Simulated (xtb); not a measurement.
xtb 6.7.1, GFN2-xTB: Ta(NMe)(Cl)2(NEt2) (CC[N](CC)[Ta]([Cl])([Cl])=[N]C), 23 atoms. The geometry is a generated start, not checked to be a minimum at this level.

```yaml
method: GFN2-xTB
"--acc": 1 (default)
"--etemp (K)": 300 (default)
detailed input (--input): "none: ANC optimiser, Lindh (1995) Hessian, microcycle=20, maxdispl=1.0, hlow=0.01 (default)"
basis_functions: 71
valence_electrons: 62
```

```xyz
23

Ta     1.5152    -0.3928     0.6074
N      1.8293    -1.1856    -0.9629
C      2.2037    -1.8903    -2.1215
H      3.2917    -1.8534    -2.2577
H      1.8987    -2.9404    -2.0551
H      1.7341    -1.4456    -3.0054
Cl     1.9917    -1.3830     2.5640
Cl     2.6370     1.5746     0.7003
N     -0.4602    -0.1968     0.4871
C     -1.2177     0.3277     1.6191
C     -0.5352     1.5175     2.2965
C     -1.2784    -0.3960    -0.6950
C     -1.4506     0.9078    -1.4754
H     -2.2107     0.6440     1.2832
H     -1.3597    -0.4765     2.3576
H     -1.2085     1.9572     3.0283
H      0.3717     1.2125     2.8176
H     -0.2824     2.2738     1.5545
H     -0.7575    -1.1216    -1.3235
H     -2.2586    -0.8065    -0.4208
H     -0.4636     1.3188    -1.6820
H     -1.9652     0.7211    -2.4120
H     -2.0247     1.6335    -0.9045
```

Charge 0 and multiplicity 1 are set for this test and not shown to be the ground state.

The structure is relaxed from this start with --opt LEVEL for the levels crude, sloppy, loose, lax, normal, tight, vtight, extreme, once each. Up to the end of the extreme run atoms move by at most 0.82 Å along an axis.

### Question
Choose the cheapest level whose final energy lies within 20 meV of that of extreme.

### Answer
normal: 34 cycles against 68, ending 0.89 meV above.

| level | cycles | energy above the extreme run (meV) | gradient norm (eV/Å) |
|---|---|---|---|
| crude | 1 | 37 | 0.13 |
| sloppy | 1 | 37 | 0.13 |
| loose | 1 | 37 | 0.13 |
| lax | 7 | 33 | 0.052 |
| normal | 34 | 0.89 | 0.027 |
| tight | 44 | 0.21 | 0.0098 |
| vtight | 68 | under 0.01 | 0.0013 |
| extreme | 68 | — | 0.0013 |
